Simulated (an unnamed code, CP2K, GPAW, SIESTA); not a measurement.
ZrCl3 (P6_3/mcm, 8 atoms in the cell) computed with different codes at matched settings

Self-consistent single point.

```xyz
8
Lattice="6.5358 0.0000 0.0000 -3.2679 5.6601 0.0000 0.0000 0.0000 6.0486" Properties=species:S:1:pos:R:3 pbc="T T T"
Zr     0.0000     0.0000     3.0243
Zr     0.0000     0.0000     0.0000
Cl     4.4828     0.0000     4.5365
Cl     2.0529     0.0000     1.5122
Cl     2.2414     3.8822     1.5122
Cl     1.0265     1.7779     4.5365
Cl    -2.2414     3.8822     4.5365
Cl    -1.0265     1.7779     1.5122
```

Shared settings, as the unnamed code writes them: kpoints.mp_grid.grid = 5 5 5; scf.occupations.method = gaussian; scf.occupations.width = 0.1 eV. Potentials and cutoffs stand in the table.

| code | model | pressure (GPa) | largest force (eV/Å) | gap on the mesh (eV) | cutoff |
|---|---|---|---|---|---|
| CP2K | PBEsol, GPW, DZVP-MOLOPT-SR-GTH basis, GTH-PBE potentials (GTH_POTENTIALS) | -1.58 | 0.252 | 0.543 | grid 500 Ry |
| GPAW | PBEsol, GPAW PAW datasets PBEsol (made by gpaw-setup) | -1.76 | 0.346 | 0.480 | 550 eV |
| SIESTA | GGA PBEsol, numerical atomic orbitals TZP, PseudoDojo PBEsol standard norm-conserving potentials (rewritten from UPF to PSML) | -3.28 | 0.274 | 0.545 | grid 350 Ry |
| unnamed code | PBEsol, PAW files made with PBE | -1.35 | 0.312 | 0.496 | default |

All runs are without spin polarisation. The gaps are read on the mesh and are no true band gaps: the 6_3 screw axis joins the bands in pairs at the zone face k_z = 1/2, which the 5 5 5 mesh misses. With 66 electrons, an odd number of bands (33) is filled, so the crystal in this state is a metal.

The spread over the programs that give each value: pressure within 1.93 GPa; largest force within 0.094 eV/Å; gap on the mesh within 0.065 eV.

CP2K and SIESTA use small atom-centred bases, whose incompleteness enters pressures, forces and empty levels differently from a plane-wave cutoff. The unnamed code's pressure is given at a fixed set of plane waves, as the other plane-wave codes print theirs. In the pressure, SIESTA (by 1.73) lies more than 1 GPa from the median of the plane-wave programs.

The starting cell comes from a database of computed structures (which also holds hypothetical and non-ambient phases and stackings), without a prior relaxation at this level.

Keys are those of the unnamed code.
